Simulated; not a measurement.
B vacancy + Si on the B site (V_B+Si_B) in zinc-blende BP (start: the B site; B 3.22 Å away; 64-site cell, 2×2×2 shifted sampling). The numbers are results of PBE, PAW (plane waves to 420 eV), not measurements. Total energies of the localised charge states, counted from that of charge 0, and their image corrections (point charge with alignment); the host's valence-band maximum lies at 9.171 eV on the cells' energy zero and its gap is 1.25 eV.

| charge | moment (μB) | E − E(first) (eV) | correction (eV) |
|---|---|---|---|
| 0 | not spin-polarised | 0.000 | 0.000 |
| −1 | 1.0 | 9.725 | 0.208 |

Q: Derive the transition levels above the valence-band maximum and say which of them are thermodynamic.

A: A level is the Fermi energy at which two charges have equal formation energy: ε(q/q′) = [E(q′) + corr(q′) − E(q) − corr(q)] / (q − q′) − E_VBM.
ε(0/−1) = [(9.725 + 0.208) − (0.000 + 0.000)] / 1 − 9.171 = 0.76 eV
Thermodynamic levels at least 0.1 eV inside the gap: (0/−1) at 0.76 eV. They hold to tenths of an eV in this cell. Only the charges listed were compared. Charge −2 has its level within 0.1 eV of a band edge or past it. The geometries come from one start. Flagged in the runs: a doubtful potential alignment, a strain field that reaches the edge of the cell.
